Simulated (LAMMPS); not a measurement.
Si (diamond structure) at 1690 K and zero pressure, started from the melt, with several potentials, in cells of their own sizes.

Potentials compared:
- MEAM AlSiMgCuFe.meam: classical MD, pair style meam, file AlSiMgCuFe.meam (LAMMPS); Jelinek, Groh, Horstemeyer, Houze, Kim, Wagner, Moitra and Baskes, Phys Rev B, 85, 245102 (2012)
- MEAM Si_1.meam.spline: classical MD, pair style meam/spline, file Si_1.meam.spline (LAMMPS); Lenosky, Sadigh, Alonso, Bulatov, de la Rubia, Kim, Voter and Kress, Modell Simul Mater Sci Eng, 8, 825 (2000)
- MEAM Si_2.meam.spline: classical MD, pair style meam/spline, file Si_2.meam.spline (LAMMPS); Du, Lenosky, Hennig, Goedecker, Wilkins, Phys Stat Sol, 248, 2050 (2011)
- MEAM library.meam-Si: classical MD, pair style meam, file library.meam (library.meam-Si) (LAMMPS); Baskes, Phys Rev B, 46, 2727-2742 (1992)
- SNAP Si_Zuo_JPCA2020.quadratic.snap: MD with a machine-learned potential, pair style snap, file Si_Zuo_JPCA2020.quadratic.snap (LAMMPS); Y. Zuo, C. Chen, X, Li, Z. Deng, Y. Chen, J. Behler, G. Csányi, A. V. Shapeev, A. P. Thompson, M. A. Wood, S. P. Ong, "Performance and Cost Assessment of Machine Learning Interatomic Potentials" J. Phys. Chem. A 124, 4, 731-745 (2020)
- SNAP Si_Zuo_JPCA2020.snap: MD with a machine-learned potential, pair style snap, file Si_Zuo_JPCA2020.snap (LAMMPS); Y. Zuo, C. Chen, X, Li, Z. Deng, Y. Chen, J. Behler, G. Csányi, A. V. Shapeev, A. P. Thompson, M. A. Wood, S. P. Ong, "Performance and Cost Assessment of Machine Learning Interatomic Potentials" J. Phys. Chem. A 124, 4, 731-745 (2020)
- Si.edip: classical MD, pair style edip, file Si.edip (LAMMPS); Justo, Bazant, Kaxiras, Bulatov and Yip, Phys Rev B, 58, 2539 (1998)
- Si.sw: classical MD, pair style sw, file Si.sw (LAMMPS); Stillinger and Weber,  Phys Rev B, 31, 5262, (1985)
- Si.tersoff.mod: classical MD, pair style tersoff/mod, file Si.tersoff.mod (LAMMPS); Kumagai, Izumi, Hara and Sakai, Comp Mat Sci, 39, 457 (2007)
- Si.tersoff.modc: classical MD, pair style tersoff/mod/c, file Si.tersoff.modc (LAMMPS)
- SiCGe.tersoff-Si(D)-Ge: classical MD, pair style tersoff, file SiCGe.tersoff (SiCGe.tersoff-Si(D)-Ge) (LAMMPS); Tersoff, Phys Rev B, 39, 5566 (1989)
- SiC_1994.tersoff: classical MD, pair style tersoff, file SiC_1994.tersoff (LAMMPS); Tersoff, Phys Rev B, 49, 16349 (1994)
- SiC_Erhart-Albe.tersoff: classical MD, pair style tersoff, file SiC_Erhart-Albe.tersoff (LAMMPS); Erhart and Albe, Phys Rev B, 71, 035211 (2005)

```csv
potential,state,volume,first peak of g(r),coordination number,self-diffusion coefficient of Si (not corrected for cell size),viscosity,mean phonon frequency,rough cost (ms per atom and simulated ps)
Si.edip,liquid,20.43 ± 0.02 Å³/atom,"2.46 Å, height 3.6",4.50 (counted to 2.86 Å),(5.4 ± 0.1) × 10^-5 cm²/s,-,9.1 THz,0.3 to 1
MEAM AlSiMgCuFe.meam,liquid,20.49 ± 0.01 Å³/atom,"2.65 Å, height 2.8",7.01 (counted to 3.26 Å),(8.4 ± 0.2) × 10^-5 cm²/s,-,8.5 THz,3 to 10
MEAM Si_1.meam.spline,liquid,15.321 ± 0.007 Å³/atom,"2.39 Å, height 2.6",7.73 (counted to 3.10 Å),(1.11 ± 0.03) × 10^-4 cm²/s,1.03 ± 0.07 mPa s,7.3 THz,10 to 30
MEAM Si_2.meam.spline,liquid,14.229 ± 0.007 Å³/atom,"2.41 Å, height 2.6",9.3 (counted to 3.18 Å),(1.27 ± 0.04) × 10^-4 cm²/s,-,7.0 THz,10 to 30
MEAM library.meam-Si,liquid,20.124 ± 0.008 Å³/atom,"2.59 Å, height 2.4",7.13 (counted to 3.30 Å),(3.03 ± 0.06) × 10^-5 cm²/s,-,10.0 THz,1 to 3
SNAP Si_Zuo_JPCA2020.quadratic.snap,liquid,18.77 ± 0.02 Å³/atom,"2.47 Å, height 2.2",6.29 (counted to 3.14 Å),(2.14 ± 0.07) × 10^-4 cm²/s,0.59 ± 0.05 mPa s,5.4 THz,100 to 300
SNAP Si_Zuo_JPCA2020.snap,liquid,19.22 ± 0.03 Å³/atom,"2.39 Å, height 2.2",6.23 (counted to 3.18 Å),(2.07 ± 0.07) × 10^-4 cm²/s,-,5.4 THz,100 to 300
Si.sw,liquid,18.875 ± 0.006 Å³/atom,"2.51 Å, height 2.2",5.74 (counted to 3.06 Å),(6.9 ± 0.1) × 10^-5 cm²/s,1.7 ± 0.2 mPa s,8.6 THz,3 to 10
Si.tersoff.mod,liquid,18.05 ± 0.02 Å³/atom,"2.41 Å, height 2.6",5.79 (counted to 3.02 Å),(7.8 ± 0.3) × 10^-5 cm²/s,1.6 ± 0.2 mPa s,8.0 THz,10 to 30
Si.tersoff.modc,liquid,19.60 ± 0.02 Å³/atom,"2.39 Å, height 3.3",4.36 (counted to 2.86 Å),(1.022 ± 0.009) × 10^-5 cm²/s,-,9.8 THz,3 to 10
SiCGe.tersoff-Si(D)-Ge,"slow or partial motion within 60 ps, no clear phase",20.41 ± 0.06 Å³/atom,"2.38 Å, height 3.3",4.16 (counted to 2.90 Å),-,-,10.5 THz,1 to 3
SiC_1994.tersoff,"slow or partial motion within 60 ps, no clear phase",20.50 ± 0.05 Å³/atom,"2.38 Å, height 3.3",4.16 (counted to 2.90 Å),-,-,10.5 THz,1 to 3
SiC_Erhart-Albe.tersoff,"slow or partial motion within 60 ps, no clear phase",20.64 ± 0.05 Å³/atom,"2.38 Å, height 3.6",4.11 (counted to 2.90 Å),-,-,10.6 THz,1 to 3
```

Costs are rough: whole-run CPU time with set-up and analysis, from shared machines, in bands a factor of about three wide.

Caution (rows MEAM Si_1.meam.spline; MEAM Si_2.meam.spline; MEAM library.meam-Si; SNAP Si_Zuo_JPCA2020.quadratic.snap; SNAP Si_Zuo_JPCA2020.snap; Si.sw): a run this short can hold a crystal over, or a liquid under, the potential's own melting point, which these runs don't give.

Caution: the potential MEAM library.meam-Si is a first-neighbour MEAM set with a 4 Å cutoff, used here without a parameter file and away from the static properties it was fitted to.

Caution (row Si.tersoff.modc): this liquid lies under the melting point of about 1770 K that Si.tersoff.modc gives, so it is undercooled.

Caution (rows SiCGe.tersoff-Si(D)-Ge; SiC_1994.tersoff; SiC_Erhart-Albe.tersoff): enthalpy drifts during the constant-pressure average: a transition or slow ageing; fluctuation values are void.

States go by the mean squared displacement: a species diffuses where it passes 1.5 Å², still rises and gives D over 1e-6 cm²/s; a crystal has left its structure where atoms lie 0.35 Å off their sites on average or a cubic box changes its shape by 3 %, or the axial ratios of another lie 8 % off the starting cell's, which the potential's own relaxation can also do.

Errors of D are the spread over four groups of atoms in one short run; a floor of about 5 %, a picked value, is safer.

The ± values are statistical; the model's systematic error is not in them.
